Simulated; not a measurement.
Subject: the energy of the reaction as written. Reaction: cell B → cell A. The sign is products less reactants.

Cell A: a periodic cell of C (diamond, Fd-3m) with many stacking faults parallel to (111), so that cubic and hexagonal stacking mix throughout the cell, composition C48, 5.5 Å² in cross-section and 49.8 Å long, its in-plane vectors held at the host's; spin state with PBE: run without spin, k-point mesh 10×10×1.
```yaml
crystal:
  lattice:
    - [2.52548, 0.00000, 0.00000]
    - [-1.26274, 2.18713, 0.00000]
    - [0.00000, 0.00000, 49.81508]
  atoms:
    - { symbol: C, position: [0.00000, 0.00000, 0.99971] }
    - { symbol: C, position: [0.33333, 0.66667, 0.01013] }
    - { symbol: C, position: [0.33333, 0.66667, 0.04164] }
    - { symbol: C, position: [0.00000, 0.00000, 0.05205] }
    - { symbol: C, position: [0.00000, 0.00000, 0.08307] }
    - { symbol: C, position: [0.66667, 0.33333, 0.09342] }
    - { symbol: C, position: [0.66667, 0.33333, 0.12445] }
    - { symbol: C, position: [0.33333, 0.66667, 0.13481] }
    - { symbol: C, position: [0.33333, 0.66667, 0.16582] }
    - { symbol: C, position: [0.00000, 0.00000, 0.17624] }
    - { symbol: C, position: [0.00000, 0.00000, 0.20772] }
    - { symbol: C, position: [0.33333, 0.66667, 0.21822] }
    - { symbol: C, position: [0.33333, 0.66667, 0.24966] }
    - { symbol: C, position: [0.00000, 0.00000, 0.26016] }
    - { symbol: C, position: [0.00000, 0.00000, 0.29163] }
    - { symbol: C, position: [0.33333, 0.66667, 0.30206] }
    - { symbol: C, position: [0.33333, 0.66667, 0.33305] }
    - { symbol: C, position: [0.66667, 0.33333, 0.34346] }
    - { symbol: C, position: [0.66667, 0.33333, 0.37496] }
    - { symbol: C, position: [0.33333, 0.66667, 0.38538] }
    - { symbol: C, position: [0.33333, 0.66667, 0.41637] }
    - { symbol: C, position: [0.00000, 0.00000, 0.42680] }
    - { symbol: C, position: [0.00000, 0.00000, 0.45826] }
    - { symbol: C, position: [0.33333, 0.66667, 0.46877] }
    - { symbol: C, position: [0.33333, 0.66667, 0.50021] }
    - { symbol: C, position: [0.00000, 0.00000, 0.51072] }
    - { symbol: C, position: [0.00000, 0.00000, 0.54216] }
    - { symbol: C, position: [0.33333, 0.66667, 0.55266] }
    - { symbol: C, position: [0.33333, 0.66667, 0.58413] }
    - { symbol: C, position: [0.00000, 0.00000, 0.59455] }
    - { symbol: C, position: [0.00000, 0.00000, 0.62556] }
    - { symbol: C, position: [0.66667, 0.33333, 0.63592] }
    - { symbol: C, position: [0.66667, 0.33333, 0.66693] }
    - { symbol: C, position: [0.33333, 0.66667, 0.67735] }
    - { symbol: C, position: [0.33333, 0.66667, 0.70885] }
    - { symbol: C, position: [0.66667, 0.33333, 0.71927] }
    - { symbol: C, position: [0.66667, 0.33333, 0.75026] }
    - { symbol: C, position: [0.00000, 0.00000, 0.76068] }
    - { symbol: C, position: [0.00000, 0.00000, 0.79219] }
    - { symbol: C, position: [0.66667, 0.33333, 0.80260] }
    - { symbol: C, position: [0.66667, 0.33333, 0.83362] }
    - { symbol: C, position: [0.33333, 0.66667, 0.84397] }
    - { symbol: C, position: [0.33333, 0.66667, 0.87501] }
    - { symbol: C, position: [0.00000, 0.00000, 0.88536] }
    - { symbol: C, position: [0.00000, 0.00000, 0.91638] }
    - { symbol: C, position: [0.66667, 0.33333, 0.92679] }
    - { symbol: C, position: [0.66667, 0.33333, 0.95830] }
    - { symbol: C, position: [0.00000, 0.00000, 0.96872] }
```

Cell B: perfect, unstrained C (diamond, Fd-3m) in a cell of composition C48, 3.50 g/cm³; spin state with PBE: run without spin, k-point mesh 10×10×1.
```
C
1.0
    2.52548     0.00000     0.00000
   -1.26274     2.18713     0.00000
    0.00000     0.00000    49.48910
C
48
Direct
  0.00000   0.00000   0.00000
  0.33333   0.66667   0.01042
  0.33333   0.66667   0.04167
  0.66667   0.33333   0.05208
  0.66667   0.33333   0.08333
  0.00000   0.00000   0.09375
  0.00000   0.00000   0.12500
  0.33333   0.66667   0.13542
  0.33333   0.66667   0.16667
  0.66667   0.33333   0.17708
  0.66667   0.33333   0.20833
  0.00000   0.00000   0.21875
  0.00000   0.00000   0.25000
  0.33333   0.66667   0.26042
  0.33333   0.66667   0.29167
  0.66667   0.33333   0.30208
  0.66667   0.33333   0.33333
  0.00000   0.00000   0.34375
  0.00000   0.00000   0.37500
  0.33333   0.66667   0.38542
  0.33333   0.66667   0.41667
  0.66667   0.33333   0.42708
  0.66667   0.33333   0.45833
  0.00000   0.00000   0.46875
  0.00000   0.00000   0.50000
  0.33333   0.66667   0.51042
  0.33333   0.66667   0.54167
  0.66667   0.33333   0.55208
  0.66667   0.33333   0.58333
  0.00000   0.00000   0.59375
  0.00000   0.00000   0.62500
  0.33333   0.66667   0.63542
  0.33333   0.66667   0.66667
  0.66667   0.33333   0.67708
  0.66667   0.33333   0.70833
  0.00000   0.00000   0.71875
  0.00000   0.00000   0.75000
  0.33333   0.66667   0.76042
  0.33333   0.66667   0.79167
  0.66667   0.33333   0.80208
  0.66667   0.33333   0.83333
  0.00000   0.00000   0.84375
  0.00000   0.00000   0.87500
  0.33333   0.66667   0.88542
  0.33333   0.66667   0.91667
  0.66667   0.33333   0.92708
  0.66667   0.33333   0.95833
  0.00000   0.00000   0.96875
```

Computed with an electronic-structure code (plane waves, PAW), its PAW set soft_1, cutoff 420 eV, 500 eV for r2SCAN. The structures are at rest with PBE, within the held lattices; other levels are single points on them. HSE06 runs on coarser k-point meshes, mended by the PBE difference between the two meshes. Neutral cells; Fermi-Dirac smearing of at most 0.05 eV in the solids, energies taken to zero width. The lattices are those relaxed with PBE or held as stated, so at other levels the solids can be strained, which adds to the spread. Larger cells are relaxed from a start prepared with the learned potential CHGNet, on a coarser mesh till forces fall under 0.03 eV/Å, which some starts already meet. A dispersion term (D3(BJ), or D4 for r2SCAN) was computed beside these levels and is taken off wherever the name lacks it. No zero-point or thermal terms. The structures are the rest points that the relaxations reached, not proven lowest. No correction for cell size. Cell A has symmetry P3m1 within 0.02 Å and got no random move, so less symmetric positions, which may lie lower, weren't tried. Cell B has symmetry Fd-3m within 0.02 Å.

### Question
What value does PBE give?

### Answer
0.52 eV, for cell B → cell A.

### Question
What do the other levels give, and how wide is the spread?

### Answer
| Method | value (eV) | less PBE |
|---|---|---|
| r2SCAN | 0.63 | 0.11 |
| HSE06 | 0.67 | 0.15 |

The levels shown span 0.15 eV, from PBE (0.52) to HSE06 (0.67).

The program is a code for electronic structure.
